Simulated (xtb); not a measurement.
xtb 6.7.1, GFN1-xTB: Mn(OH)(fmdH)(tmeda) (C[N]1(C)CC[N](C)(C)->[Mn]<-12([OH])[NH]C=[NH]->2), charge 0, multiplicity 6, 33 atoms. The geometry is a generated start, not checked to be a minimum at this level.

```yaml
method: GFN1-xTB
"--acc": 1 (default)
"--etemp (K)": 300 (default)
detailed input (--input): "none: ANC optimiser, Lindh (1995) Hessian, microcycle=20, maxdispl=1.0, hlow=0.01 (default)"
basis_functions: 98
valence_electrons: 81
```

Charge 0 and multiplicity 6 are set for this test and not shown to be the ground state. GFN-xTB has no spin term: --uhf 5 sets the occupations alone.

The structure is relaxed from this start with --opt LEVEL for the levels crude, sloppy, loose, lax, normal, tight, vtight, extreme, once each. Up to the end of the extreme run atoms move by at most 0.69 Å along an axis.

Q: Choose the cheapest level whose final energy lies within 20 meV of that of extreme.

A: sloppy: 17 cycles against 43, ending 8.4 meV above.

```tsv
level	cycles	energy above the extreme run (meV)	gradient norm (eV/Å)
crude	6	68	0.24
sloppy	17	8.4	0.15
loose	20	4.0	0.12
lax	22	2.3	0.043
normal	28	0.34	0.032
tight	33	0.11	0.012
vtight	41	under 0.01	0.0018
extreme	43	—	0.0023
```
